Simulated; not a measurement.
A periodic model of liquid or glassy (it is in mid-quench) Ge$_{28}$Se$_{28}$O$_{3}$: The frame is taken from the quench, at a set temperature of 942 K (mean kinetic temperature of the ramp that ends there 1092 K), run with the CHGNet potential and a short-range wall. O atoms were pushed apart under 1.9 Å during the dynamics, to hinder bonds among them. The volume is set by the preparation, not predicted. It is a model cell: composition and starting density were chosen by hand, and all elements were melted together. Levels lie close to the Fermi energy in this frame, and no moments were tried. The stretch lasted under a few ps.

```
Ge28O3Se28
1.0
   11.31325     0.00000     0.00000
    0.00000    11.31325     0.00000
    0.00000     0.00000    11.31325
Ge Se O
28 28 3
Cartesian
  7.66064   1.56247   0.39428
  0.16496   9.16155   7.37435
  8.91988   3.05557   6.87925
  1.79266   2.54832   7.16080
  1.85828   5.88484   7.55419
 11.03587   6.83309   3.54647
  1.10639   8.74530   4.29112
  4.64846   0.20207  10.92680
 10.13994   0.24799   1.04959
  1.53430   4.62903   1.77797
 10.22704   2.34590   3.33734
  2.73921   0.15443   3.51602
  6.46805   7.72738   5.28421
  0.54594   9.95842   2.30951
 10.94962   6.84671   9.59188
  2.49922   7.71292   1.85288
  6.64200  11.28813   2.91958
  3.87513   6.49006   9.89338
  3.04988   2.70084   9.45863
 10.41710   1.26813   9.00565
  5.56476   1.70977   5.27545
  6.42502   9.61108   8.07853
  8.70132   6.05350   3.80719
  6.84984   4.21725   8.98680
  8.63632  10.48660   6.44894
  3.03239   8.69342   6.85960
  3.86875   5.96575   4.49347
  7.15008   5.74938   1.16772
  6.15700   3.39774   0.20358
  7.27597   2.13328   3.75424
 10.65619   1.92442   5.60012
  9.36470   4.79702   1.99127
  9.83033  10.08773   9.12176
  9.76730   2.67975  11.20806
 10.84237   4.18431   7.87823
  4.31784   3.84071   7.54871
  7.59882   1.29619   7.64121
  7.59827   8.23614   2.84157
  4.09824   5.66942   1.57727
  1.59933   0.63377   9.32038
  2.00351   4.59593  10.37226
  3.51049   2.30018   3.77178
  6.00564  10.42077   5.31221
  1.17115   0.95045   1.41183
 11.07773   7.52898   1.11862
  0.88630   4.59798   4.06044
  9.70552   8.07155   6.19506
  7.51777   4.83416   6.38018
  7.11980  10.63295  11.05436
  1.72257  10.96111   5.60263
  9.32956  10.84359   3.43779
  4.38536  10.85528   8.45382
  2.87684   8.73428  10.97982
  8.99168   5.81253  10.08810
  3.90069   9.69043   1.98893
  5.13139   7.23588   7.87742
  4.86247   7.50185   4.45123
  2.72870   6.72473   6.11295
  1.67229   7.93966   7.95446
```

All values below come from PBE-D3(BJ), scalar-relativistic without spin-orbit coupling (plane waves to 420 eV, PAW). Sampling: one k-point at (1/4, 1/4, 1/4); Fermi-Dirac width 0.1 eV; no spin polarisation. One k-point is coarse where levels lie close to the Fermi energy, as here: forces can move by some tenths of an eV/Å on a denser mesh.

### Question
What static pressure (without the ions' kinetic part) does the frame have on this sampling and cutoff?

### Answer
1.65 GPa

### Question
Give the DFT forces beside those of the CHGNet potential, and the mean absolute difference of the components.

### Answer

```csv
atom,Fx,Fy,Fz,Fx CHGNet,Fy CHGNet,Fz CHGNet
Ge1,0.04,0.56,0.54,0.07,0.07,0.04
Ge2,0.36,0.73,0.49,-0.06,0.20,0.36
Ge3,0.48,0.43,-0.43,0.47,0.58,-0.14
Ge4,-0.71,-0.30,-1.22,-0.29,0.07,0.15
Ge5,0.49,0.59,-0.82,0.55,1.02,-0.58
Ge6,-0.30,-0.42,0.31,0.08,-0.09,0.08
Ge7,0.73,-0.40,1.01,0.15,-0.32,0.34
Ge8,-0.14,0.07,-0.36,0.13,-0.19,-0.16
Ge9,-0.40,-0.67,-0.55,-0.20,-0.05,0.07
Ge10,0.48,-0.27,-0.83,0.49,0.17,-0.16
Ge11,-0.22,0.15,-1.06,-0.29,-0.21,-0.65
Ge12,0.32,-0.26,-0.78,-0.05,-0.36,-0.76
Ge13,0.07,0.34,-0.63,0.08,-0.21,-0.70
Ge14,-1.20,-0.34,-1.23,-0.53,-0.04,-0.46
Ge15,0.30,0.25,0.36,0.54,0.16,0.20
Ge16,-0.22,-0.84,0.23,-0.22,-0.58,-0.22
Ge17,0.25,-1.07,-0.53,0.30,-0.62,-0.01
Ge18,0.17,0.17,1.16,0.32,0.41,0.61
Ge19,1.70,-0.57,1.24,0.59,-0.38,-0.16
Ge20,0.18,-0.01,0.22,0.12,-0.15,0.13
Ge21,-1.00,0.39,1.77,-0.87,0.03,0.63
Ge22,-0.15,-0.32,0.52,-0.06,-0.28,0.05
Ge23,-0.77,1.12,1.43,-0.56,1.02,0.97
Ge24,-0.24,0.01,-0.37,-0.40,-0.12,-0.42
Ge25,0.23,0.02,-0.21,0.01,-0.11,-0.11
Ge26,1.07,-0.87,-0.41,0.42,-1.17,-0.23
Ge27,-0.17,0.07,0.98,-0.23,0.30,0.55
Ge28,0.40,0.29,-0.55,0.03,0.24,0.07
Se29,-0.66,-0.08,-0.22,-0.25,0.13,-0.14
Se30,1.01,1.45,-0.94,0.74,1.04,-0.54
Se31,0.23,-0.84,0.89,0.43,-0.41,0.42
Se32,-0.65,-0.92,-1.05,-0.29,-0.61,-0.79
Se33,0.25,-0.23,0.15,0.14,-0.01,-0.06
Se34,0.24,-0.56,-0.76,0.21,-0.83,-0.48
Se35,0.38,-0.02,0.49,0.04,-0.50,0.16
Se36,0.05,-0.17,0.02,-0.26,-0.70,0.36
Se37,-0.62,0.72,1.11,-0.56,-0.41,0.76
Se38,0.46,-1.18,0.03,-0.07,-0.97,0.03
Se39,-0.63,0.18,0.23,-0.43,0.26,0.35
Se40,-0.57,0.54,-0.46,-0.27,0.57,-0.37
Se41,-0.98,0.53,-0.16,-0.74,0.31,-0.04
Se42,0.41,0.71,-0.20,0.51,0.46,0.12
Se43,-0.13,-0.33,0.07,0.01,0.12,0.07
Se44,0.67,0.60,0.73,0.36,0.06,0.24
Se45,0.45,0.22,-0.04,0.32,0.43,-0.14
Se46,-0.17,0.56,1.06,-0.04,0.18,0.58
Se47,0.20,-0.60,-0.17,-0.10,-0.39,-0.08
Se48,-0.33,0.52,-0.59,-0.17,0.45,-0.10
Se49,-0.17,-0.33,-0.73,-0.37,-0.03,-0.03
Se50,-0.59,-0.15,0.72,-0.20,0.26,0.33
Se51,0.29,-0.19,-0.11,0.33,0.13,-0.26
Se52,0.06,0.29,0.53,0.18,0.08,0.12
Se53,0.22,-0.77,-0.90,-0.10,-0.44,-0.90
Se54,-1.82,-0.48,0.35,-1.20,0.13,0.19
Se55,0.94,1.70,0.30,0.88,0.69,0.72
Se56,0.89,0.65,-0.03,0.60,0.59,0.43
O57,-0.40,-0.61,0.08,-0.15,-0.21,0.08
O58,0.08,-0.11,-1.07,0.39,-0.15,-0.76
O59,-0.88,0.06,0.41,-0.50,0.33,0.25
```
(forces in eV/Å)
Mean absolute difference 0.305 eV/Å against an r.m.s. DFT component of 0.64 eV/Å.
